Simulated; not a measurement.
NH3 on the 1x1 (01-12) surface of corundum (cut with top plane 2 O), one in a 1x1 cell, energies for each (24.9 Å²). Energies are against NH3(g), without zero-point or thermal terms; each row is named by its start.

Host crystal: corundum, with a band gap (PBE, scalar-relativistic without spin-orbit coupling).

These are PBE with D3(BJ) dispersion (plane waves to 420 eV, PAW) values and carry that method's errors.

Slab: 34 atoms, 9.1 Å thick at the start under the adsorbate (thin: gaps and levels are the slab's own); k 4x4x1, smearing 0.01 eV, dipole-corrected; 14 atoms held, the rest relaxed; each run with such symmetry as its start has; no spin, no spin-orbit, no U.

A negative adsorption energy means that the adsorbate is more stable on the surface than in its reference. Starts that drift may end in the same place. Heights count from the host atoms within 0.3 Å of the top one.

```
starting site          E_ads (eV)  height (Å)  nearest host atom (Å)  bonded to  change of the vacuum step (eV)  lateral drift (Å)
---------------------  ----------  ----------  ---------------------  ---------  ------------------------------  -----------------
top O                       -1.55        1.44                Al 2.01         Al                           -2.43                2.5
top Al                      -1.55        1.44                Al 2.01         Al                           -2.44                1.0
over O at depth 0.9 Å       -1.55        1.44                Al 2.01         Al                           -2.43                1.3
```
